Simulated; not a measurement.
Take BeSe in the zinc blende structure (space group F-43m, No. 216; a = 5.1778 Å) as the base. Axes: x, y, z lie along the cube axes.

Calculations: plane-wave PAW DFT at the PBE level (unnamed code 420 eV), no spin-orbit coupling.

Before the change:

| Property | Result |
|---|---|
| Electron mass | 0.90 mₑ along k, 0.27 mₑ across (at X) |
| Band gap | 2.67 eV |
| Smallest direct gap | 4.22 eV |
| Pressure | 0.00 GPa |

One thing is altered: uniaxial strain ε_zz = −0.55 %, all other strain components held at zero; the atoms relax in the strained cell.

Task: What does the calculation give for the energy relative to the base, electron mass, band gap, smallest direct gap and pressure after the change?

Result: The energy stays essentially unchanged; the electron mass changes from 0.90 mₑ along k, 0.27 mₑ across (at X) to 0.89 mₑ along k, 0.27 mₑ across (at X); the band gap shrinks by 0.056 eV, from 2.67 eV to 2.62 eV; the smallest direct gap grows by 0.02 eV (4.22 eV → 4.24 eV); the pressure (mean of the normal stresses, compression positive) goes from zero to 0.42 GPa.

Effective masses come from finite differences of ±0.01 Å⁻¹. Along k means along the line from Γ to the band edge. Whether these cells are dynamically stable was not tested.
